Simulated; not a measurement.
## A computed series for GeTe: pressure series

The reference is GeTe (space group R3m, No. 160; a = 4.162 Å, c = 10.463 Å (hexagonal axes)).

Cell and atoms are relaxed at each pressure.

The values are results of PBEsol/PAW, scalar-relativistic without spin-orbit coupling, not measurements.

Notes on the quantities. enthalpy: H = E + PV relative to the base's energy.

```
change                  enthalpy     density  shortest interatomic distance
-----------------  -------------  ----------  -----------------------------
base                           –  6.35 g/cm³                     5.353 bohr
pressure 0.9 GPa   +0.15 eV/atom  6.48 g/cm³                     5.344 bohr
pressure 2.1 GPa   +0.34 eV/atom  6.63 g/cm³                     5.334 bohr
pressure 4.5 GPa   +0.70 eV/atom  6.89 g/cm³                     5.317 bohr
pressure 9 GPa     +1.36 eV/atom  7.31 g/cm³                     5.330 bohr
pressure 15 GPa    +2.19 eV/atom  7.78 g/cm³                     5.243 bohr
pressure 22.5 GPa  +3.16 eV/atom  8.26 g/cm³                     5.140 bohr
pressure 30 GPa    +4.08 eV/atom  8.67 g/cm³                     5.058 bohr
```

The mesh was chosen for an insulator and is coarse for the gapless case. Load acts through the strain it causes; cell and atoms are relaxed under it. Stability against distortions was not tested. No other phases were tried under pressure. The final runs are not spin-polarised.
